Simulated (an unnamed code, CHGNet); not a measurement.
For ZrH2 (I4/mmm, No. 139), the machine-learned potential CHGNet-r²SCAN (trained on r²SCAN data) gives:

```
Property               Value
-------------------  -------
lattice parameter a  3.506 Å
c axis length        4.473 Å
```

What does r²SCAN (PAW; the unnamed code) give for the same quantities?


- lattice constant a: 3.521 Å (grows by 0.4 %)
- lattice parameter c: 4.432 Å (drops by 0.9 %)

Changes are worked out from the printed values.

Unless a cell is named, each level is at its own relaxed cell (CHGNet-r²SCAN 9.16, r²SCAN 9.16 Å³/atom).

Caveats: the relaxation could not lower the start's symmetry, so the cell can be a saddle point above a distorted one (CHGNet-r²SCAN, r²SCAN). The unnamed code's density-functional and Hartree–Fock values are scalar-relativistic unless marked +SOC, with PAW data made under PBE.
